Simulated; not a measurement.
Variants of one calculation on Cs₂MnF₆ (P1, 9 atoms in the cell)

```
Cs2MnF6
1.0
    0.00000     4.45415     4.45415
    4.45415     0.00000     4.45415
    4.45415     4.45415     0.00000
Cs Mn F
2 1 6
Direct
  0.24576   0.25151   0.25300
  0.75121   0.75130   0.74814
  0.00003   0.00628   0.00253
  0.80108   0.20430   0.79332
  0.20218   0.79065   0.20560
  0.79049   0.20681   0.20517
  0.20514   0.79114   0.79743
  0.80110   0.79526   0.20127
  0.20301   0.20275   0.79354
```
Moments meant for the start (each program seeds them in its own way; μB, in the order of the atoms Cs Cs Mn F F F F F F): 0.0 0.0 4.0 0.0 0.0 0.0 0.0 0.0 0.0.

Base run A: PBEsol+U, default PAW files made with PBE, self-consistent single point.

Its settings: basis.ecutwfc = 30.9 Ry; kpoints.mp_grid.grid = 3 3 3; hamiltonian.xc = pbesol; hamiltonian.pseudopotentials = {kind: paw} (the program's default PAW files); hamiltonian.hubbard.sites = [{species: Mn, l: d, u_eff: 3.9}] eV; magnetization.spin_polarized = true; scf.occupations.method = gaussian; scf.occupations.width = 0.0015 Ry.

The starting cell comes from a database of computed structures (which also holds hypothetical and non-ambient phases and stackings), without a prior relaxation at this level. Its atoms were displaced at random from the sites of space group no. 225. With one magnetic atom in the cell only a parallel order is possible. With U or open f shells several self-consistent states can exist. In the base run, forces exceed 1 eV/Å. The program's pressure includes its estimate of the finite-basis (Pulay) stress.

ΔF is the free energy per atom less that of run A. A dash stands where there is no value to compare (another energy zero or no entropy term, no result, no spin, no clean gap, or a mesh too coarse for one). Total energies depend on the potentials, the functional and any Hubbard or dispersion term, so they are compared only between runs that share all of them.

These are the values that this program gave, and no reference: magnets with a U can end in a higher state.

Runs:
- B: kpoints.mp_grid.grid: 3 3 3 → 2 2 2
- C: kpoints.mp_grid.grid: 3 3 3 → 2 2 2; kpoints.mp_grid.shift: default → 0.5 0.5 0.5
- D: moments along [1, 0, 0] (0 0 4 0 0 0 0 0 0 μB); magnetization.spin_polarized: true → default; magnetization.noncollinear: default → true; magnetization.spin_orbit: default → true; spin_axis: default → 1 0 0 [PBEsol+U with spin-orbit coupling]
- E: crystal.symmetry.detect: default → false
- F: scf.mixing.algorithm: default (the program chose MSR1) → broyden
- G: scf.eigensolver.kind: default (the program chose band_cg) → davidson
- H: scf.mixing.algorithm: default (the program chose MSR1) → broyden; scf.mixing.beta: default → 0.2

| run | ΔF (meV/atom) | pressure (GPa) | largest force (eV/Å) | gap on the mesh (eV) | size of the net moment (μB/atom) | Hubbard energy (eV/atom) | k-points |
|---|---|---|---|---|---|---|---|
| A | 0.00 | 0.39 | 1.942 | 3.434 | 0.33 | 0.275 | 14 |
| B | 1.43 | 0.43 | 1.942 | 3.377 | 0.33 | 0.275 | 8 |
| C | 0.18 | 0.39 | 1.942 | 3.498 | 0.33 | 0.275 | 4 |
| D | – | 0.40 | 1.941 | 3.389 | 0.33 | 0.275 | 27 |
| E | 0.00 | 0.39 | 1.942 | 3.434 | 0.33 | 0.275 | 14 |
| F | 0.00 | 0.39 | 1.942 | 3.434 | 0.33 | 0.275 | 14 |
| G | 0.00 | 0.39 | 1.942 | 3.434 | 0.33 | 0.275 | 14 |
| H | 0.00 | 0.39 | 1.942 | 3.434 | 0.33 | 0.275 | 14 |

Run B against A: The free energy rises by 1.4 meV/atom, the pressure hardly changes (0.39 to 0.43 GPa), the largest force stays at 1.942 eV/Å, the gap on the mesh goes from 3.434 to 3.377 eV and the size of the net moment stays at 0.33 μB/atom.

Run D against A: The pressure hardly changes (0.39 to 0.40 GPa), the largest force hardly changes (1.942 to 1.941 eV/Å), the gap on the mesh goes from 3.434 to 3.389 eV and the size of the net moment stays at 0.33 μB/atom.

Run C against A: The free energy stays essentially unchanged (within 1 meV/atom), the pressure stays at 0.39 GPa, the largest force stays at 1.942 eV/Å, the gap on the mesh goes from 3.434 to 3.498 eV and the size of the net moment stays at 0.33 μB/atom.

Keys are those of the program.
